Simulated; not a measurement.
Response to strain and stress in BeSe

Base system: BeSe in the zinc blende structure (space group F-43m, No. 216; a = 5.1778 Å). Axes: x, y, z lie along the cube axes.

Strains are applied to the cell and any free atomic positions relax; under stress the whole cell relaxes.

All numbers come from PBE, PAW, 420 eV (scalar-relativistic without spin-orbit coupling).

Candidates:
(a) uniaxial stress, 1 GPa compression along x
(b) uniaxial strain ε_zz = −0.55 %
(c) isotropic strain −1.56 %
(d) tensor shear ε_yz = +1.03 %

Before the change:

| Property | Value |
|---|---|
| Smallest direct gap | 4.22 eV |

Q: Order them by smallest direct gap, highest first.

A: (c) isotropic strain −1.56 % (4.57 eV), (b) uniaxial strain ε_zz = −0.55 % (4.24 eV), (a) uniaxial stress, 1 GPa compression along x (4.21 eV), (d) tensor shear ε_yz = +1.03 % (4.11 eV)

Stability under load was not tested beyond the relaxation.
